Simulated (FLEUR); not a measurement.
FLEUR run on K (Im-3m, 1 atom in the cell): self-consistent single point.

Method: PBEsol, all-electron FLAPW (FLEUR), scalar-relativistic valence run with FLEUR.

```
K
1.0
   -2.67058     2.67058     2.67058
    2.67058    -2.67058     2.67058
    2.67058     2.67058    -2.67058
K
1
Direct
  0.00000   0.00000   0.00000
```

Reference input (self-consistent single point, DFT, PBE, all-electron FLAPW (FLEUR), scalar-relativistic valence): Kmax = 3.8 1/bohr; GmaxXC = 13.3 1/bohr; xcFunctional = pbe; jspins = 1; l_soc = F; mode = gauss; fermiSmearingEnergy = 0.00367493 Htr; mesh (inpgen div1-3) = 12 12 12; inpgen gamma flag = true; Gmax = 13.3 1/bohr; numbands = 0; maxIterBroyd = 15. This run's input differs from it in these lines:

```diff
@@ -13,2 +13,3 @@
 &comp jspins=1 /
+&exco xctyp='PBEs' /
 &kpt div1=12 div2=12 div3=12 gamma=t /
@@ -25,3 +26,3 @@
       <coreElectrons ctail="T" frcor="F" kcrel="0" coretail_lmax="0"/>
-      <xcFunctional name="pbe" relativisticCorrections="F"/>
+      <xcFunctional name="PBEs" relativisticCorrections="F"/>
       <magnetism jspins="1"/>
```

The program printed (abridged):

```
 Iteration:     1   Distance:       0.69714149 me/bohr^3
 Iteration:     2   Distance:       0.65846273 me/bohr^3
 Iteration:     3   Distance:       0.23429249 me/bohr^3
 Iteration:     4   Distance:       0.09260765 me/bohr^3
 Iteration:     5   Distance:       0.02768793 me/bohr^3
   [... 2 lines left out ...]
 Iteration:     8   Distance:       0.00025955 me/bohr^3
 Iteration:     9   Distance:       0.00044148 me/bohr^3
 Iteration:    10   Distance:       0.00002647 me/bohr^3
 Iteration:    11   Distance:       0.00000125 me/bohr^3
 Run finished successfully
 Stop message:
   Structural relaxation: Done

[file out, last iteration]
             iter=     12
[...]
          total density-effective poten   -9.5550846368E+02
          total charge density-energy d   -3.2582835163E+01
 Updated energy parameters for spin:           1
[...]
 fermi energy and band-weighting factors:

[...]
FERMIE:
          first approx. to ef    (T=0)  :   0.028812 htr   (energy of the highest occ. eigenvalue)
          number of occ. states  (T=0)  :        324
          first approx. to seigv (T=0)  :  -5.540783 htr
          sum of weights of occ. states :   4.513310
          sum of semicore charge        :   0.000000 e
          fermi energy=   0.02961 har   work function=  -0.80569 ev
          number of valence electrons=   9.00000
     band-weighting factor for spin=    1
   [... lines left out ...]
          total moment                 =     0.00000
 Direct bandgap for spin            1 :    5.4428343798544901E-002  Htr
   [... lines left out ...]
 ---->    (input%tkb*entropy) TS=              0.0000000000 htr
 ---->    free energy=                      -601.3279328199 htr
      extrapolation for T->0
 ---->    total electron energy=            -601.3279328199 htr
 ***** TOTAL FORCES ON ATOMS *****
 TOTAL FORCE FOR ATOM TYPE=  1  X=  0.000   Y=  0.000   Z=  0.000
                       FX_TOT= 0.000000 FY_TOT= 0.000000 FZ_TOT= 0.000000
 Structural relaxation: Done
```

The run converged in 11 iterations. FLEUR gives forces in its relaxation mode, with a further iteration, so its stop message speaks of a relaxation. 

The starting cell comes from a database of computed structures (which also holds hypothetical and non-ambient phases and stackings), without a prior relaxation at this level. Its lattice was rescaled by a random factor within 2.5 % of one. Values depend on the basis (sphere radii, cutoffs, local orbitals), which need not be converged. The log's line on a gap gives a spacing of levels on this mesh, which the program prints for metals too. With mode = gauss it prints TS = 0 whatever the smearing, so the energy it calls free is the internal energy. The work function it prints is only the Fermi energy with its sign changed, as a bulk cell has no vacuum level.

Cost on one core of a shared machine: roughly 50 s.
